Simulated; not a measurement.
Functionals compared on a Ta slab with (100) faces (13 atoms a cell, 13 planes), at the in-plane lattice given, in the program (plane waves, PAW). The structure was relaxed with PBE; the other rows are single points on it. Cutoff 420 eV (500 eV for r2SCAN).

End structure:

```xyz
13
Lattice="3.3100 0.0000 0.0000 0.0000 3.3100 0.0000 0.0000 0.0000 37.0000" Properties=species:S:1:pos:R:3 pbc="T T T"
Ta     0.0000     0.0000     8.1185
Ta     1.6550     1.6550     9.5765
Ta     0.0000     0.0000    11.2376
Ta     1.6550     1.6550    12.9505
Ta     0.0000     0.0000    14.5946
Ta     1.6550     1.6550    16.2617
Ta     0.0000     0.0000    17.9299
Ta     1.6550     1.6550    19.5981
Ta     0.0000     0.0000    21.2653
Ta     1.6550     1.6550    22.9095
Ta     0.0000     0.0000    24.6225
Ta     1.6550     1.6550    26.2837
Ta     0.0000     0.0000    27.7417
```

Model: 13-atom slab, 9x9x1 mesh, Fermi-Dirac 0.1 eV, dipole correction, all atoms relaxed; symmetry of the start imposed; no spin, no spin-orbit, no U. These notes are the PBE run's.

| functional | work function of the top face (eV) | rough cost of the single point |
|---|---|---|
| PBE | 3.81 | – |
| r2SCAN | 3.79 | roughly 90 core-seconds |

The program is a first-principles code.
